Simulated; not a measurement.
Consider a 80-atom cell of (Sr,Ba)TiO3 started in the perovskite structure, site fractions Sr 0.500, Ba 0.500, short-range order 0.00 among the nearest mixed sites of the first mixed sublattice (0 is random, a negative value favours unlike neighbours), space group Pm at the end. Its start:

```xyz
80
Lattice="8.0224 8.0102 -0.0155 -8.0156 8.0035 0.0025 -0.0090 -0.0065 8.0293" Properties=species:S:1:pos:R:3 pbc="T T T"
Sr    -3.9616     4.0537    -0.0603
Sr    -3.9442     4.0365     3.9479
Sr    -3.9582     8.0427    -0.0617
Ba    -3.9869     8.0150     3.9835
Sr     0.0666     0.0346    -0.0595
Sr     0.0509     0.0561     3.9483
Ba     0.0184     4.0113    -0.0347
Sr     0.0476     4.0371     3.9443
Ba     0.0334     8.0296    -0.0372
Ba     0.0288     8.0251     3.9797
Sr     0.0803    12.0715    -0.0589
Ba     0.0483    12.0468     3.9767
Ba     4.0418     4.0268    -0.0346
Ba     4.0363     4.0226     3.9749
Sr     4.0859     8.0705    -0.0636
Ba     4.0558     8.0398     3.9718
Ti    -1.9734     6.0317     1.9332
Ti    -1.9664     6.0190     5.9495
Ti    -1.9348    10.0632     1.9227
Ti    -1.9354    10.0657     5.9788
Ti     2.0418     2.0228     1.9314
Ti     2.0346     2.0300     5.9480
Ti     2.0730     6.0672     1.9315
Ti     2.0725     6.0590     5.9534
Ti     2.0995    10.0888     1.9117
Ti     2.1000    10.0882     5.9701
Ti    -5.9541     6.0523     1.9237
Ti    -5.9486     6.0530     5.9797
Ti     6.1049     6.0865     1.9106
Ti     6.1066     6.0879     5.9702
Ti    -1.9466     2.0499     1.9382
Ti    -1.9447     2.0472     5.9534
O     -2.0864     5.9382     0.0613
O     -2.0823     5.9070     4.0745
O     -2.0553     9.9534     0.0468
O     -2.0238     9.9877     4.0753
O      1.9383     1.9156     0.0578
O      1.9143     1.9231     4.0728
O      1.9809     5.9840     0.0490
O      1.9596     5.9617     4.0660
O      2.0257    10.0049     0.0465
O      2.0289    10.0368     4.0795
O     -6.0421     5.9791     0.0586
O     -6.0406     5.9699     4.0914
O      6.0061     6.0279     0.0462
O      6.0413     6.0240     4.0784
O     -2.0408     1.9621     0.0695
O     -2.0263     1.9856     4.0820
O     -2.0602     3.9466     2.0730
O     -2.0838     3.9422     6.0611
O     -2.0563     7.9416     2.0114
O     -2.0659     7.9343     6.0754
O     -6.0871     7.9464     2.0391
O     -6.0720     7.9461     6.0979
O      1.9462     3.9383     2.0643
O      1.9475     3.9365     6.0197
O      1.9967     7.9672     2.0179
O      1.9955     7.9574     6.0684
O      1.9954    11.9782     1.9968
O      1.9869    11.9749     6.1224
O     -2.0127    11.9657     1.9984
O     -2.0018    11.9636     6.0928
O      6.0098     7.9757     2.0194
O      5.9932     7.9758     6.0995
O     -4.0661     5.9369     2.0307
O     -4.0707     5.9427     6.0984
O     -4.0745     9.9481     2.0091
O     -4.0806     9.9441     6.0775
O     -0.0571     1.9475     2.0763
O     -0.0615     1.9331     6.0490
O     -0.0686     5.9464     2.0655
O     -0.0711     5.9405     6.0181
O     -0.0434    10.0028     1.9981
O     -0.0480    10.0079     6.0928
O     -0.0308    13.9968     1.9959
O     -0.0377    13.9966     6.1192
O      3.9629     5.9990     2.0168
O      3.9584     5.9981     6.0681
O      3.9790    10.0037     2.0160
O      3.9726     9.9849     6.0993
```

Calculation: PBE (plane waves to 420 eV, PAW). No spin–orbit coupling; the runs are not spin-polarised; PBE gaps are too small against experiment. Its k-point mesh 2×2×3, Fermi–Dirac width 0.01 eV.

### Question
Predict the alloy's volume, bond lengths and gap.

### Answer
- volume per atom = 12.83 Å³
- O–Sr bonds (within 1.22 times the sum of covalent radii) = 2.817 Å on average, from 2.647 to 3.016 (96)
- Ba–O bonds (within 1.22 times the sum of covalent radii) = 2.850 Å on average, from 2.741 to 2.981 (96)
- O–Ti bonds (within 1.22 times the sum of covalent radii) = 2.008 Å on average, from 1.859 to 2.171 (96)
- Sr–Ti distances (neighbouring cations, not bonds) = 3.456 Å on average, from 3.401 to 3.516 (64)
- PBE gap over the mesh and listed points off it = 2.40 eV
